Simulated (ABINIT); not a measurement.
Worked example: self-consistent single point of WBr6 (R-3, 7 atoms in the cell) in ABINIT.

Method: LDA (PW92), norm-conserving pseudopotentials (PseudoDojo nc-sr-04 LDA standard) (plane waves; ABINIT).

The change in words: lattice scaled by 0.98. Reference geometry:
```
WBr6
1.0
    3.28023     1.89385     5.96551
   -3.28023     1.89385     5.96551
    0.00000    -3.78769     5.96551
W Br
1 6
Direct
  0.00000   0.00000   0.00000
  0.22963   0.61674   0.91560
  0.77037   0.38326   0.08440
  0.91560   0.22963   0.61674
  0.08440   0.77037   0.38326
  0.61674   0.91560   0.22963
  0.38326   0.08440   0.77037
```

Reference input (self-consistent single point, DFT, LDA (PW92), plane waves, norm-conserving pseudopotentials (PseudoDojo nc-sr-04 LDA standard)): pseudos = [W.upf, Br.upf]; ecut = 35 Ha; occopt = 3; tsmear = 0.00036749 Ha; ngkpt = 3 3 3; nshiftk = 1; shiftk = 0 0 0; potentials = PseudoDojo nc-sr-04 LDA standard; nband = 36; kptopt = 1; nstep = 60; tolvrs = 1e-10. This run's input differs from it in these lines:

```diff
@@ -5,5 +5,5 @@
 rprim
-         3.2802350922    1.8938448435    5.9655099270
-        -3.2802350922    1.8938448435    5.9655099270
-         0.0000000000   -3.7876889969    5.9655101461
+         3.2146301479    1.8559678113    5.8461999270
+        -3.2146301479    1.8559678113    5.8461999270
+        -0.0000000000   -3.7119349325    5.8462001461
 natom 7
@@ -14,8 +14,8 @@
          0.0000000000    0.0000000000    0.0000000000
-        -2.3995965441   -3.5245557573   19.8630052656
-         2.3995965441    3.5245570615   13.9565350155
-         4.2521537583   -0.3158325384   19.8630051419
-        -4.2521537583    0.3158338426   13.9565351392
-        -1.8525572142    3.8403905937   19.8630049816
-         1.8525572142   -3.8403892895   13.9565352995
+        -2.3516044360   -3.4540643664   19.4657458290
+         2.3516044360    3.4540656706   13.6774047804
+         4.1671103690   -0.3095158490   19.4657457052
+        -4.1671103690    0.3095171532   13.6774049041
+        -1.8155059330    3.7635825134   19.4657455450
+         1.8155059330   -3.7635812092   13.6774050644
 ecut 35 Ha
```

Log, with long lists cut:

```
--- !BeginCycle
solver: {iscf: 7, nstep: 60, nline: 4, wfoptalg: 0, }
tolerances: {tolvrs: 1.00E-10, }
...

     iter   Etot(hartree)      deltaE(h)  residm     vres2
 ETOT  1  -170.46093511847    -1.705E+02 4.163E-02 1.970E+03
 ETOT  2  -168.78637190074     1.675E+00 2.314E-02 2.212E+04
 ETOT  3  -170.72067094949    -1.934E+00 3.312E-03 9.385E+01
 ETOT  4  -170.72634715615    -5.676E-03 1.047E-03 1.875E+01
 ETOT  5  -170.72789775873    -1.551E-03 6.490E-04 3.364E+00
   [... 4 lines left out ...]
 ETOT 10  -170.72819692519    -7.750E-09 5.170E-05 4.231E-07
 ETOT 11  -170.72819692522    -2.839E-11 4.516E-05 1.172E-08
 ETOT 12  -170.72819692522    -2.643E-12 1.870E-05 5.202E-10
 ETOT 13  -170.72819692521     4.093E-12 1.790E-05 4.189E-11
 At SCF step   13       vres2   =  4.19E-11 < tolvrs=  1.00E-10 =>converged.

 Cartesian components of stress tensor (hartree/bohr^3)
  sigma(1 1)= -2.20246135E-05  sigma(3 2)=  1.92991456E-13
  sigma(2 2)= -2.20246136E-05  sigma(3 1)=  0.00000000E+00
  sigma(3 3)= -1.72766096E-05  sigma(2 1)=  0.00000000E+00

 ----iterations are completed or convergence reached----

 reduced coordinates (array xred) for    7 atoms
       0.000000000000      0.000000000000      0.000000000000
       0.229630001179      0.616739999492      0.915599998183
       0.770369998821      0.383260000508      0.084400001817
       0.915599998183      0.229630001179      0.616739999492
       0.084400001817      0.770369998821      0.383260000508
       0.616739999492      0.915599998183      0.229630001179
   [... lines left out ...]
 Fermi (or HOMO) energy (hartree) =   0.07832   Average Vxc (hartree)=  -0.33656
   [... lines left out ...]
total_energy        : -1.70728196925214E+02
total_energy_eV     : -4.64575050225767E+03
band_energy         : -1.96235881107628E+01
...

-Cartesian components of stress tensor (GPa)         [Pressure=  6.0142E-01 GPa]
- sigma(1 1)= -6.47986392E-01  sigma(3 2)=  5.67800372E-09
- sigma(2 2)= -6.47986394E-01  sigma(3 1)=  0.00000000E+00
- sigma(3 3)= -5.08295317E-01  sigma(2 1)=  0.00000000E+00

 Calculation completed.
```

The run converged in 13 iterations. Against the reference run the free energy drops by 12.4 meV/atom, the pressure goes from -2.58 to 0.60 GPa, the largest force goes from 0.279 to 0.559 eV/Å and the gap on the mesh goes from 0.867 to 0.846 eV.

The starting cell comes from a database of computed structures (which also holds hypothetical and non-ambient phases and stackings), without a prior relaxation at this level. For this run, on top of that: lattice scaled by 0.98. Spin-orbit coupling is off.

Cost on one core of a shared machine: roughly 2 min.
